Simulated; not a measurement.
Consider this model of amorphous Ge$_{20}$S$_{40}$. The frame is taken from the quench, at a set temperature of 300 K (mean kinetic temperature of the stretch 299 K), run with the CHGNet potential and a short-range wall. The volume is set by the preparation, not predicted. It is a model cell: composition and starting density were chosen by hand, and all elements were melted together. Levels lie close to the Fermi energy in this frame, and no moments were tried. The stretch lasted under a few ps.

```
GeS2
1.0
   11.78035     0.00000     0.00000
    0.00000    11.78035     0.00000
    0.00000     0.00000    11.78035
Ge S
20 40
Direct
  0.31241   0.54381   0.42526
  0.08307   0.07236   0.60006
  0.16078   0.89516   0.86149
  0.34981   0.81589   0.20158
  0.56555   0.64124   0.35703
  0.77898   0.70941   0.84865
  0.84026   0.18733   0.89844
  0.30684   0.08210   0.03741
  0.26630   0.44125   0.69712
  0.87876   0.41909   0.27332
  0.21230   0.03662   0.30514
  0.02128   0.50837   0.54007
  0.57881   0.10778   0.90394
  0.89666   0.46439   0.01455
  0.74271   0.14354   0.21452
  0.51592   0.06573   0.29586
  0.55797   0.58654   0.04769
  0.54163   0.60434   0.63849
  0.55675   0.30311   0.52174
  0.25856   0.66361   0.91137
  0.71047   0.91028   0.76178
  0.17247   0.88648   0.20335
  0.57554   0.22357   0.20993
  0.65590   0.68887   0.50960
  0.24745   0.13835   0.65340
  0.97292   0.29789   0.94935
  0.32740   0.81232   0.81621
  0.33967   0.30485   0.59404
  0.13602   0.06349   0.93044
  0.90502   0.22883   0.25428
  0.15764   0.44620   0.40747
  0.06097   0.05198   0.41549
  0.36236   0.05227   0.42608
  0.09355   0.73381   0.96520
  0.03589   0.91420   0.70979
  0.00273   0.52292   0.15917
  0.35149   0.64272   0.12146
  0.47697   0.46451   0.36965
  0.44427   0.96020   0.12549
  0.85752   0.02472   0.99017
  0.41149   0.18996   0.92618
  0.94359   0.21213   0.61828
  0.33640   0.46860   0.85928
  0.40428   0.75870   0.38494
  0.33430   0.60972   0.60428
  0.81290   0.15035   0.70294
  0.61718   0.71457   0.19243
  0.66585   0.27976   0.90545
  0.84961   0.45188   0.46108
  0.98456   0.68628   0.60778
  0.07649   0.44539   0.70411
  0.68131   0.01809   0.35543
  0.57859   0.67946   0.81547
  0.57660   0.42002   0.66801
  0.10951   0.69966   0.48961
  0.73776   0.43610   0.14592
  0.54563   0.96745   0.77712
  0.25245   0.18520   0.19672
  0.82379   0.52930   0.84569
  0.69434   0.00572   0.04765
```

All values below come from PBE, scalar-relativistic without spin-orbit coupling (plane waves to 420 eV, PAW). Sampling: one k-point at (1/4, 1/4, 1/4); Fermi-Dirac width 0.05 eV; no spin polarisation. One k-point is coarse where levels lie close to the Fermi energy, as here: forces can move by some tenths of an eV/Å on a denser mesh.

**Question.** What static pressure (without the ions' kinetic part) does the frame have on this sampling and cutoff?

**Answer.** 2.09 GPa

**Question.** List the forces that the calculation returns.

**Answer.** 
```csv
atom,Fx,Fy,Fz
Ge1,-0.20,1.50,-0.53
Ge2,-0.26,0.12,0.72
Ge3,-0.95,-0.93,-0.87
Ge4,-0.22,-1.27,0.91
Ge5,-1.26,0.30,-0.64
Ge6,-0.83,1.82,0.59
Ge7,-1.44,0.58,-1.53
Ge8,-1.19,0.16,0.38
Ge9,-0.54,0.61,-0.91
Ge10,0.27,0.06,-0.11
Ge11,0.60,0.81,1.01
Ge12,0.04,0.93,-1.42
Ge13,0.13,-0.09,0.29
Ge14,-1.18,-0.32,-0.09
Ge15,0.06,-1.04,0.10
Ge16,-1.56,-0.05,0.33
Ge17,-0.14,0.05,0.28
Ge18,-0.26,-0.28,0.85
Ge19,-0.65,0.46,-0.34
Ge20,0.86,-1.06,0.89
S21,-0.23,0.29,-0.44
S22,-0.09,-0.95,-0.29
S23,-1.41,1.35,-0.16
S24,0.82,0.45,0.27
S25,0.77,0.16,0.49
S26,1.47,0.79,0.48
S27,0.22,0.49,-0.06
S28,0.13,-1.42,-0.64
S29,0.32,0.30,0.67
S30,0.46,-0.21,0.10
S31,-1.30,-1.49,-0.45
S32,-0.71,-0.14,-0.78
S33,1.06,-0.19,-0.48
S34,-0.63,0.82,-0.33
S35,0.12,-0.04,0.00
S36,0.57,0.12,0.31
S37,-0.13,-0.12,-1.41
S38,1.22,-0.84,-0.29
S39,1.21,-0.01,0.01
S40,0.64,-0.52,0.15
S41,-0.51,0.67,0.00
S42,0.66,-0.05,-0.49
S43,0.11,0.58,1.73
S44,-0.31,0.36,-0.38
S45,-0.16,0.44,0.58
S46,-0.24,-0.28,0.57
S47,0.87,0.05,-0.17
S48,0.60,-1.09,0.18
S49,0.11,0.17,-0.29
S50,-0.77,-0.05,0.26
S51,0.88,-0.71,1.30
S52,1.04,-0.74,0.62
S53,-0.25,-0.21,0.26
S54,0.84,-0.07,0.46
S55,0.36,0.78,-0.30
S56,-0.22,0.13,-0.76
S57,0.91,0.34,-0.17
S58,-0.08,0.35,-0.83
S59,0.60,-1.81,0.25
S60,-0.26,-0.09,0.13
```
(forces in eV/Å)
